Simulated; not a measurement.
Start from CdS in the zinc blende structure (space group F-43m, No. 216; a = 5.9271 Å). Axes: x, y, z lie along the cube axes.

Computed with PBE, no SOC, earlier PAW set.

Before the change:

```
Quantity                         Value
-----------------------------  -------
Shortest interatomic distance  2.567 Å
```

Perturbation: tensor shear ε_xy = −0.95 % (engineering shear γ = -0.0190); the atoms relax in the strained cell.

Task: What happens to the stress, largest internal atomic displacement and shortest interatomic distance?

Result: The stress (xx, yy, zz, yz, xz, xy; compression positive) amounts to (0.00, 0.00, 0.00, 0.00, 0.00, 0.49) GPa; the largest internal atomic displacement comes out as 0.012 Å; the shortest interatomic distance drops by 0.003 Å to 2.564 Å.

No phonon test of stability was made.
